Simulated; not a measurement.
A run: CsSnBr3 with a change (holes 7.0×10^21 cm⁻³); DFT with r2SCAN, PAW potentials and a 500 eV plane-wave cutoff, no spin-orbit coupling.

Input:

Input:
```yaml
crystal:
  lattice:
    - [5.8288413485, 0, 0]
    - [0, 5.8288413485, 0]
    - [0, 0, 5.8288413485]
  atoms:
    - { symbol: Cs, position: [0, 0, 0] }
    - { symbol: Sn, position: [0.5, 0.5, 0.5] }
    - { symbol: Br, position: [0, 0.5, 0.5] }
    - { symbol: Br, position: [0.5, 0.5, 0] }
    - { symbol: Br, position: [0.5, 0, 0.5] }
basis: { ecutwfc: 500, ecutrho_ratio: 4, xc_grid: 4, fft_grid_basis: typed }
kpoints: { mp_grid: { grid: [8, 8, 8] } }
hamiltonian:
  xc: r2scan
  dispersion: none
  pseudopotentials: { kind: paw }
total_charge: 1.38626
scf: { occupations: { method: fermi_dirac, width: 0.0259 }, convergence: { dr2_threshold: 0.0000000005 } }
relax: { f_tol: 0.005, max_steps: 30 }
output: { forces: true, stress: true }
checkpoint: { write: state.ck, write_every: 1000 }
```

Output (explanatory and most iteration lines left out):

```
Relaxation: its limit of steps is 30 (relax.max_steps)
Pseudopotential: Cs, paw, valence charge 9
Pseudopotential: Sn, paw, valence charge 14
Pseudopotential: Br, paw, valence charge 7
Crystal: 5 atoms, lattice volume = 198.037 Å³
Basis set: ecut = 500 eV, 4945 PW (Γ), exchange–correlation on 180×180×180 points (64 copies of the dense FFT grid, shifted against one another)
Bands: 27, of which v1, the nominal top of the filled ones, is band 21 counted from 1 (20 counted from 0)
Symmetry: 48 space group operations
Space group: Pm-3m (ITA 221), of the structure as read, at distance tolerance 5.8e-5 Å
k-points: 35 of 512
Functional: x = r2scan, c = r2scan; τ floored in thin density (d = 2e-4 eV/Å³)
SCF iter   1: F=—  HF=-20114.021139 eV  |F-HF|=—  |Δ(HF+E_count)|=         —  Δρ=3.18e-2  dr2=1.67e0  dr2_τ=1.34e-2  ethr=1.77e-3  ⟨swp⟩=8.9  Hψ=5179  notcnv=0
SCF iter   2: F=—  HF=-20113.405173 eV  |F-HF|=—  |Δ(HF+E_count)|=   6.16e-1  Δρ=1.63e-2  dr2=5.27e-1  dr2_τ=6.18e-3  ethr=1.77e-3  ⟨swp⟩=4.1  Hψ=2390  notcnv=0  defer=45
SCF 1 converged in 8 iterations: F = -20113.108557 eV  dr2 = 1.87e-10
relax step   1: F+E_penalty+E_count = -20113.10855664 eV  Δ(F+E_penalty+E_count) = +0.000e0 eV  max|allowed force component| = 1.207e-29 eV/Å  Δτ_max = 0.0000 Å  (8 SCF iters, accepted)
Crystal: 5 atoms, lattice volume = 198.037 Å³
SCF iter   1: F=—  HF=-20113.108557 eV  |F-HF|=—  |Δ(HF+E_count)|=         —  Δρ=2.86e-7  dr2=1.87e-10  dr2_τ=2.12e-11  ethr=1.00e-12  ⟨swp⟩=2.1  Hψ=4862  notcnv=0  defer=45
SCF iter   2: F=-20113.108557 eV  HF=-20113.108557 eV  |F-HF|=0.00e0  |Δ(HF+E_count)|=  1.02e-10  Δρ=8.05e-8  dr2=1.04e-11  dr2_τ=2.18e-12  ethr=1.00e-12  ⟨swp⟩=4.1  Hψ=3122  notcnv=0
SCF 2 converged in 2 iterations: F = -20113.108557 eV  dr2 = 1.04e-11
SCF converged after 2 iterations
Free energy (F): -20113.108557 eV
Internal energy: -20113.102068 eV  (E = F + TS)
E sigma→0 (E₀):  -20113.105313 eV
Entropy (-TS):   -0.006488 eV (-1.298 meV/atom)
Fermi energy:    1.262895 eV
--- Forces (eV/Å), atoms counted from 1 ---
  atom   1  Cs    -0.00000000     0.00000000     0.00000000
  atom   2  Sn     0.00000000     0.00000000     0.00000000
  atom   3  Br     0.00000000     0.00000000    -0.00000000
  atom   4  Br     0.00000000     0.00000000     0.00000000
  atom   5  Br     0.00000000    -0.00000000     0.00000000
--- Stress (GPa, compression-positive) ---
       -2.762464       0.000000       0.000000
       -0.000000      -2.762464       0.000000
        0.000000       0.000000      -2.762464
  P = ⅓ Tr σ = -2.7625 GPa (-27.625 kbar)
--- Relaxed structure (1 steps of the walk, 1 accepted, 0 SCFs on fresh bases) ---
  atoms:
    - { symbol: Cs, position: [0.0, 0.0, 0.0] }
    - { symbol: Sn, position: [0.5, 0.5, 0.5] }
    - { symbol: Br, position: [0.0, 0.5, 0.5] }
    - { symbol: Br, position: [0.5, 0.5, 0.0] }
    - { symbol: Br, position: [0.5, 0.0, 0.5] }
```

Charged cell with a jellium background: band edges are those of the host's band count, energies are not comparable with the neutral cell, and many-body gap narrowing is missing. Whether these cells are dynamically stable was not tested. The cell was made from CsSnBr3 in the cubic perovskite structure (space group Pm-3m, No. 221) by this change: holes 7.0×10^21 cm⁻³. Many cubic perovskites are stable only at high temperature; tilts and polar distortions were not tested.
